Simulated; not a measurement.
CaS: response to strain

The parent structure is CaS in the rock salt structure (space group Fm-3m, No. 225; a = 5.712 Å). Axes: x, y, z lie along the cube axes.

Strains are applied to the cell and any free atomic positions relax; under biaxial strain the out-of-plane vector relaxes too.

Computed with PBE, spin-orbit coupling left out.

Candidates:
(a) biaxial strain −2.08 %, plane normal [111], relaxed out of plane
(b) biaxial strain −1.67 %, plane normal [111], relaxed out of plane
(c) biaxial strain +1.25 %, plane normal [111], relaxed out of plane
(d) biaxial strain −1.25 %, plane normal [111], relaxed out of plane

Task: Order them by out-of-plane strain, lowest first.

Result: (c) biaxial strain +1.25 %, plane normal [111], relaxed out of plane (-0.86 %), (d) biaxial strain −1.25 %, plane normal [111], relaxed out of plane (+0.84 %), (b) biaxial strain −1.67 %, plane normal [111], relaxed out of plane (+1.13 %), (a) biaxial strain −2.08 %, plane normal [111], relaxed out of plane (+1.40 %)

Stability against distortions was not tested.
